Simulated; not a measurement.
Given:

```
CELL_PARAMETERS angstrom
      4.46903     0.00000     0.00000
      0.00000     4.46903     0.00000
      0.00000     0.00000     4.46903
ATOMIC_POSITIONS crystal
  Ba 0.50000 0.50000 0.50000
  Hf 0.00000 0.00000 0.00000
  F  0.00000 0.50000 0.00000
  F  0.50000 0.00000 0.00000
  F  0.00000 0.00000 0.50000
```

Spin-polarised, with starting moments of sign Ba+ Hf+ F0 F0 F0.

Level of theory: DFT with PBEsol, PAW potentials and a 420 eV plane-wave cutoff, no spin-orbit coupling. Settings: 11×11×11 k-points, 0.05 eV Fermi–Dirac smearing.

What is the computed largest site moment?

0.64 μB.

What band gap does the calculation give?

Zero.

Predict the space group.

Pm-3m (No. 221).

The magnetic state is the one reached from the starting moments; the real material's order can differ, and small cells can't hold many antiferromagnetic ones. Stability against distortions was not tested. The cell was made from BaHfO3 by this change: O → F; the result is a hypothetical phase, not in the database extracts checked.
